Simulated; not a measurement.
Consider Bi2Te3 in the Bi2Te3 type structure (space group R-3m, No. 166; a = 4.315 Å, c = 29.619 Å (hexagonal axes)).

The change: a hydrostatic pressure of 3 GPa.

Levels (PAW): PBEsol-D3(BJ) (420 eV, spin-orbit coupling left out); r2SCAN (500 eV, scalar-relativistic without spin-orbit coupling); HSE06 (420 eV, spin-orbit coupling left out).

One geometry, relaxed with PBEsol-D3(BJ), under each level:

```csv
level,band gap,lowest conduction level above the VBM at special points
PBEsol-D3(BJ),0.18 eV,Γ 0.18 eV; L 0.33 eV; F 0.33 eV; S₀ 0.72 eV
r2SCAN,0.25 eV,Γ 0.25 eV; L 0.49 eV; F 0.42 eV; S₀ 0.82 eV
HSE06,[?],[?]
```

Give the withheld HSE06 results.


- HSE06, band gap: 0.47 eV
- HSE06, lowest conduction level above the VBM at special points: Γ 0.47 eV; L 0.64 eV; F 0.59 eV

Single points use the geometry relaxed with PBEsol-D3(BJ). Their cutoffs differ, which shifts pressures a little. Spin-orbit coupling, missing from all three levels, inverts the band edges of Bi2Te3 at Γ, so these gaps are not comparable with measured ones. Load acts through the strain it causes; cell and atoms are relaxed under it. Stability against distortions was not tested. Bi2Te3 is a narrow-gap semiconductor in reality too.
